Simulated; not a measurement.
Carrier properties of BP (I-4m2)

```
BP
1.0
    0.00000     2.23839     2.40378
    2.23839     0.00000     2.40378
    2.23839     2.23839     0.00000
B P
1 1
Direct
  0.00000   0.00000   0.00000
  0.25000   0.25000   0.25000
```

All values below come from PBE with spin-orbit coupling, rigid bands (plane waves, PAW). Condition of this run: uniaxial stress along [001] of -20 GPa (compression positive) (the target of the relaxation). Geometry: cell and atoms relaxed with PBEsol, then loaded as said.

```yaml
band_gap: 0.74 eV
electron conductivity mass (300 K, dilute): 0.39 (x), 0.39 (y), 0.25 (z) mₑ
hole conductivity mass (300 K, dilute): 0.35 (x), 0.35 (y), 0.26 (z) mₑ
effective density of states N_c (300 K): 2.7e19 cm⁻³
effective density of states N_v (300 K): 1.2e19 cm⁻³
density_of_states_mass_electrons: 1.04 mₑ
density_of_states_mass_holes: 0.62 mₑ
Seebeck coefficient, n-type 1e19 cm⁻³, 300 K: -298 μV/K
best n-type power factor at 300 K for τ = 10 fs (best axis; densities from 1e16 to 1e21 cm⁻³ tried, whether or not they can be reached): 16.8 μW/(cm·K²) at 1e20 cm⁻³
Seebeck coefficient, p-type 1e19 cm⁻³, 300 K: 274 μV/K
best p-type power factor at 300 K for τ = 10 fs (best axis; densities from 1e16 to 1e21 cm⁻³ tried, whether or not they can be reached): 10.2 μW/(cm·K²) at 3e19 cm⁻³
```

Rigid bands; masses and Seebeck coefficients take one relaxation time τ for all states and one kind of carrier; polarons and phonon drag are left out. Geometry: cell and atoms relaxed with PBEsol.
